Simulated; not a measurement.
The starting structures come from a database of crystals and need not be the phases stable at ambient conditions.

By PBEsol, the system below comes out a metal.

**Open channels of Ni (Im-3m, bcc (W type), not sure to be the ambient phase, 1 atom a cell, 10.6 Å³ an atom, -3 GPa at this level) against energy**

Level of theory: PBEsol (plane waves, PAW).

Direction: normal of (110); mesh across the current 40×40; rigid bands, no spin-orbit coupling. The ferromagnetic order is imposed.

```json
[
 {"E − E_F (eV)": "-1.4", "G/A, both spins (10¹⁵ S/m²)": "1.6"},
 {"E − E_F (eV)": "-1.2", "G/A, both spins (10¹⁵ S/m²)": "1.9"},
 {"E − E_F (eV)": "-1.0", "G/A, both spins (10¹⁵ S/m²)": "1.9"},
 {"E − E_F (eV)": "-0.8", "G/A, both spins (10¹⁵ S/m²)": "2.1"},
 {"E − E_F (eV)": "-0.6", "G/A, both spins (10¹⁵ S/m²)": "___"},
 {"E − E_F (eV)": "-0.4", "G/A, both spins (10¹⁵ S/m²)": "2.2"},
 {"E − E_F (eV)": "-0.2", "G/A, both spins (10¹⁵ S/m²)": "2.0"},
 {"E − E_F (eV)": "0.0", "G/A, both spins (10¹⁵ S/m²)": "1.6"},
 {"E − E_F (eV)": "0.2", "G/A, both spins (10¹⁵ S/m²)": "1.5"},
 {"E − E_F (eV)": "0.4", "G/A, both spins (10¹⁵ S/m²)": "1.5"},
 {"E − E_F (eV)": "0.6", "G/A, both spins (10¹⁵ S/m²)": "1.2"},
 {"E − E_F (eV)": "0.8", "G/A, both spins (10¹⁵ S/m²)": "1.1"},
 {"E − E_F (eV)": "1.0", "G/A, both spins (10¹⁵ S/m²)": "1.1"},
 {"E − E_F (eV)": "1.2", "G/A, both spins (10¹⁵ S/m²)": "1.2"},
 {"E − E_F (eV)": "1.4", "G/A, both spins (10¹⁵ S/m²)": "1.2"}
]
```

Problem. Fill in the missing entries.

Solution. 
- -0.6, G/A, both spins (10¹⁵ S/m²): 2.5
